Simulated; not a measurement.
The parent structure is ZnSe in the zinc blende structure (space group F-43m, No. 216).

```xyz
2
Lattice="0.0000 2.8168 2.8168 2.8168 0.0000 2.8168 2.8168 2.8168 0.0000" Properties=species:S:1:pos:R:3 pbc="T T T"
Se     4.2251     4.2251     4.2251
Zn     0.0000     0.0000     0.0000
```

The other end (x = 1) is CdSe in the zinc blende structure (space group F-43m, No. 216): 28.12 Å³/atom, gap 0.48 eV.

Computed with PBEsol, PAW, 420 eV (spin-orbit coupling left out).

Before the change:

The valence-band top at Γ is 0.00, 0.00, 0.00 eV. The band gap is 1.24 eV.

Perturbation: Cd replaces 25.0 % of the Zn, ordered in a cell of 8 atoms (starting symmetry Pmm2) and fully relaxed.

Starting cell:

```yaml
crystal:
  lattice:
    - [0.00000, -2.87612, -2.87612]
    - [-5.75224, 0.00000, 0.00000]
    - [0.00000, 5.75224, -5.75224]
  atoms:
    - { symbol: Se, position: [0.50000, 0.25000, 0.00000] }
    - { symbol: Se, position: [0.00000, 0.75000, 0.75000] }
    - { symbol: Se, position: [0.50000, 0.25000, 0.50000] }
    - { symbol: Se, position: [0.00000, 0.75000, 0.25000] }
    - { symbol: Zn, position: [0.00000, 0.00000, 0.00000] }
    - { symbol: Zn, position: [0.50000, 0.50000, 0.75000] }
    - { symbol: Cd, position: [0.00000, 0.00000, 0.50000] }
    - { symbol: Zn, position: [0.50000, 0.50000, 0.25000] }
```

Question: What happens to the valence-band top at Γ and band gap?

Answer: The valence-band top at Γ (three highest levels, from the VBM) changes from 0.00, 0.00, 0.00 eV to 0.00, -0.03, -0.09 eV; the band gap shrinks by 0.30 eV (1.24 eV → 0.94 eV).

Each cell is one ordered arrangement of few atoms, which overstates ordering effects compared with a random alloy. Whether these cells are dynamically stable was not tested.
